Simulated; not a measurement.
Consider this model of liquid or glassy (it is in mid-quench) hafnium silicate (Hf$_{6}$Si$_{14}$O$_{40}$). The frame is taken from the quench, at a set temperature of 2392 K (mean kinetic temperature of the ramp that ends there 2894 K), run with the CHGNet potential and a short-range wall. O atoms were pushed apart under 1.9 Å during the dynamics, to hinder bonds among them. The volume is set by the preparation, not predicted. It is a model cell: composition and starting density were chosen by hand, and all elements were melted together. The stretch lasted under a few ps.

```xyz
60
Lattice="9.2955 0.0000 0.0000 0.0000 9.2955 0.0000 0.0000 0.0000 9.2955" Properties=species:S:1:pos:R:3 pbc="T T T"
Hf     1.9881     1.3391     8.0230
Hf     9.0811     6.0734     4.2702
Hf     6.6780     2.2205     4.0093
Hf     1.9505     8.9624     3.8397
Hf     6.1912     6.5553     1.2196
Hf     7.8380     1.5323     0.4542
Si     1.5320     3.4426     4.5941
Si     2.4330     2.0218     1.9666
Si     8.5693     0.4030     6.6093
Si     5.2703     3.2985     1.0716
Si     2.6421     4.7024     0.0293
Si     4.1790     3.2039     5.7030
Si     8.0868     9.0375     2.9549
Si     5.2154     0.0220     5.3561
Si     1.5765     5.1292     6.7599
Si     6.5665     7.6247     7.2696
Si     5.0891     0.1029     8.5605
Si     8.5706     4.5966     8.9294
Si     2.9476     6.2478     1.6925
Si     6.8874     4.8390     6.5482
O      2.1615     7.1342     3.2560
O      6.6230     6.0183     7.5307
O      5.4785     7.7896     6.0179
O      2.3820     0.4862     2.2320
O      0.4216     4.4477     3.6720
O      8.8792     3.2056     0.2299
O      6.9830     0.0696     4.1248
O      5.0753     1.7571     5.0606
O      7.7580     1.7950     6.2149
O      4.0823     2.6255     2.0731
O      3.1370     6.3942     9.2618
O      3.5216     8.9516     5.0534
O      7.9271     8.3393     6.9506
O      5.7041     7.7860     8.6783
O      4.1760     7.2079     2.1724
O      3.2434     3.7524     4.4402
O      8.2783     1.1904     2.3919
O      1.2316     4.9010     8.4544
O      2.1972     4.8743     1.5978
O      6.6472     3.2781     9.2124
O      3.5181     9.2602     8.5420
O      3.1003     2.1230     6.6913
O      6.5103     3.4879     2.5482
O      8.9722     1.0550     7.9868
O      1.1052     3.4899     6.1636
O      5.6221     1.0225     0.6509
O      0.7731     0.0727     6.2086
O      5.0936     4.9283     1.2976
O      8.1019     4.2328     7.4144
O      3.2255     4.8113     6.5102
O      5.6216     3.9973     6.2353
O      0.1057     8.2694     3.7377
O      8.0897     5.6649     0.6962
O      7.2888     7.9435     2.1242
O      1.7507     2.4289     0.3400
O      6.0103     0.6156     7.1696
O      1.7260     2.1883     3.6087
O      3.3482     3.4319     8.8680
O      7.4496     5.5113     5.0596
O      0.6412     6.0949     6.1805
```

Method: PBE, scalar-relativistic without spin-orbit coupling (plane waves to 420 eV, PAW). Sampling: the zone centre alone; Fermi-Dirac width 0.1 eV; no spin polarisation.

Task: What static pressure (without the ions' kinetic part) does the frame have on this sampling and cutoff?

Result: 1.40 GPa

Task: Which atoms bear the largest forces, and how large is the r.m.s. force component?

Result: Si15 (11.53 eV/Å along [0.66, -0.71, 0.25]), O60 (8.29 eV/Å along [-0.54, 0.63, -0.56]), Si19 (7.61 eV/Å along [0.34, 0.88, 0.32]), O55 (7.37 eV/Å along [-0.14, -0.54, 0.83]), O44 (7.37 eV/Å along [0.12, 0.11, 0.99]), Hf6 (6.48 eV/Å along [-0.19, 0.74, -0.65]), Si12 (5.75 eV/Å along [-0.72, 0.28, 0.64]), O58 (5.62 eV/Å along [0.99, 0.02, -0.12]). The r.m.s. component is 2.39 eV/Å.
